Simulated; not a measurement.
A set of cells, compared by their band gap.

Cell A: a sheet of composition P2, 2 atoms, hexagonal cell of 3.88 Å (13.0 Å²), symmetry P6/mmm, 0.0 Å thick under 16 Å of vacuum, in-plane vectors relaxed; planes from bottom to top: P2, all atoms in one plane, held flat by symmetry (free to buckle, the sheet would leave this shape); a model cell; spin state with PBE: run without spin, k-point mesh 12×12×1.
```xyz
2
Lattice="3.8811 0.0000 0.0000 -1.9406 3.3612 0.0000 0.0000 0.0000 16.0000" Properties=species:S:1:pos:R:3 pbc="T T T"
P      0.0000     2.2408     8.0000
P      1.9406     1.1204     8.0000
```

Cell B: a sheet of composition P2, 2 atoms, hexagonal cell of 3.28 Å (9.3 Å²), symmetry P-3m1, 1.2 Å thick under 16 Å of vacuum, in-plane vectors relaxed; planes from bottom to top: P × 2; a model cell; spin state with PBE: run without spin, k-point mesh 12×12×1.
```yaml
crystal:
  lattice:
    - [3.27955, 0.00000, 0.00000]
    - [-1.63978, 2.84018, 0.00000]
    - [0.00000, 0.00000, 17.24000]
  atoms:
    - { symbol: P, position: [0.33333, 0.66667, 0.53602] }
    - { symbol: P, position: [0.66667, 0.33333, 0.46398] }
```

Computed with an electronic-structure code (plane waves, PAW), the program's default PAW set, cutoff 420 eV. The structures are at rest with PBE. Neutral cells; Fermi-Dirac smearing of at most 0.05 eV in the solids, energies taken to zero width. A dispersion term ran beside these levels; it doesn't touch the electrons. Gaps are highest filled to lowest empty Kohn-Sham level on the run's k-point mesh, states of defects and surfaces included; edges off the mesh make the true gap smaller, and under 0.08 eV counts as none.

Q: Give the band gap (eV) at the level PBE, cell by cell.

A: 
```csv
cell,PBE
A,none
B,1.93
```

With PBE the value of B exceeds that of A by 1.93 eV.

The program is a code for electronic structure.
